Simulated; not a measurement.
## Mg2Ge: energy against volume

Mg2Ge (antifluorite, Fm-3m, 20.703 Å³/atom at rest, cube axes along x, y and z) under an equal strain ε along all three axes. LDA in a plane-wave DFT program (PAW, default set), 420 eV, 13×13×13 Γ-centred mesh, Fermi-Dirac smearing 0.05 eV; ions are relaxed within the symmetry of each cell.

Here V stands for volume and E for E less E0.

| volume (Å³/atom) | E less E0 (meV/atom) | pressure (GPa) |
|---|---|---|
| 18.896 | ? | ? |
| 19.486 | 13.96 | 3.86 |
| 19.786 | 7.73 | 2.80 |
| 20.089 | 3.39 | 1.80 |
| 20.394 | 0.84 | 0.87 |
| 20.703 | 0.00 | 0.00 |
| 21.016 | 0.80 | -0.82 |
| 21.331 | 3.15 | -1.58 |
| 21.649 | 7.00 | -2.29 |
| 21.971 | 12.26 | -2.95 |

**Question.** Using the third-order Birch-Murnaghan form, a cubic in V^(-2/3), estimate the missing E at V = 18.896 from the other rows, showing the fit.

**Answer.** With u = V^(-2/3) - 0.133, the rows have u = 0.005097, 0.003698, 0.002320, 0.000967, -0.000369, -0.001689, -0.002985, -0.004262, -0.005523. Least squares gives E = 0.068 + 350.9·u + 464665·u² + 243570·u³. Residuals (row less fit): -0.001, -0.002, 0.004, -0.002, -0.002, 0.000, -0.004, 0.006, -0.003; standard error 0.004 (degrees of freedom: 5). Its minimum lies at u = -0.000378, so V0 = (0.132622)^(-3/2) = 20.70. There d²E/du² = 928800 and d³E/du³ = 1461000, so B0 = (4/9) × 20.70^(-7/3) × 928800 × 0.160218 = 56.2 GPa (the last factor turns the table's units into GPa). At the withheld row, u = 0.007957, so E = 0.068 + 350.9 × 0.007957 + 464665 × 0.007957² + 243570 × 0.007957³ = 32.403 meV/atom. The calculation gives 32.41 meV/atom, 0.007 meV/atom above the prediction (0.0 % of the range of E in the table). The row lies outside the fitted rows, so this is an extrapolation. The fitted rows scatter only by rounding.

This level leaves no gap over 0.05 eV at ε = -0.03 and -0.02 (the two smallest volumes), where the mesh may be coarse. Other structures, which can take over under pressure, weren't tried. Rows are the converged runs of the series near zero and its far end; series whose fitted rows scatter by over a few per cent of the range, as at a crossing or softening among them, aren't shown in this form.
